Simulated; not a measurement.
## A computed series for ZnO: response to strain

Start from ZnO in the wurtzite structure (space group P6_3mc, No. 186; a = 3.279 Å, c = 5.294 Å). Axes: x lies along a and z along c of the hexagonal cell.

Strains are applied to the cell and any free atomic positions relax.

Calculations: DFT with PBE, PAW potentials and a 420 eV plane-wave cutoff, no SOC.

Notes on the quantities. energy relative to the base: free energy F.

```
case                         energy relative to the base  band gap  shortest interatomic distance
---------------------------  ---------------------------  --------  -----------------------------
base                                          0 meV/atom   0.74 eV                        1.999 Å
tensor shear ε_xz = +1.67 %                   (withheld)   0.73 eV                        1.997 Å
tensor shear ε_xz = +0.33 %                +0.1 meV/atom   0.74 eV                        1.998 Å
tensor shear ε_xz = +1.00 %                +0.6 meV/atom   0.74 eV                        1.998 Å
tensor shear ε_xz = +0.67 %                +0.3 meV/atom   0.74 eV                        1.998 Å
tensor shear ε_xz = +2.00 %                +2.3 meV/atom   0.72 eV                        1.997 Å
tensor shear ε_xz = +1.33 %                +1.0 meV/atom   0.73 eV                        1.998 Å
```

Q: Some entries are withheld; estimate them.

A: 
- tensor shear ε_xz = +1.67 %, energy relative to the base: +1.6 meV/atom

No phonon test of stability was made.
